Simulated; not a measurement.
Se: pressure series

Start from Se (space group P3_121, No. 152; made of chains).

```xyz
3
Lattice="4.5345 0.0000 0.0000 -2.2673 3.9270 0.0000 0.0000 0.0000 5.0415" Properties=species:S:1:pos:R:3 pbc="T T T"
Se     0.9892     0.0000     4.2012
Se    -0.4946     0.8566     0.8402
Se     1.7727     3.0704     2.5207
```

Cell and atoms are relaxed at each pressure.

The values are results of PBE (PAW; 420 eV plane waves; no spin-orbit coupling), not measurements.

Notes on the quantities. enthalpy: H = E + PV relative to the base's energy.

```
change            band gap  shortest interatomic distance        enthalpy
----------------  --------  -----------------------------  --------------
base               1.04 eV                     4.535 bohr               –
pressure 3 GPa     0.42 eV                     4.619 bohr   +0.49 eV/atom
pressure 15 GPa       zero                     4.673 bohr   +2.09 eV/atom
pressure 30 GPa       zero                     4.795 bohr   +3.82 eV/atom
pressure 50 GPa       zero                     4.851 bohr   +5.83 eV/atom
pressure 75 GPa       zero                     4.736 bohr   +8.09 eV/atom
pressure 100 GPa      zero                     4.650 bohr  +10.17 eV/atom
```

The mesh was chosen for an insulator and is coarse for the gapless case. From pressure 15 GPa on, the axis ratios lie over 15 % from the base's, so the cell there is far from its starting form. Load acts through the strain it causes; cell and atoms are relaxed under it. Stability against distortions was not tested. Competing high-pressure phases were not computed. Along this pressure series the structure jumps between pressure 30 GPa and pressure 50 GPa; cells beyond that are another form of it. No dispersion term is included, though the crystal is made of layers, chains or molecules, so its spacings can come out too wide. The zero or small gap of Se under pressure 15 GPa can change with the level of theory.
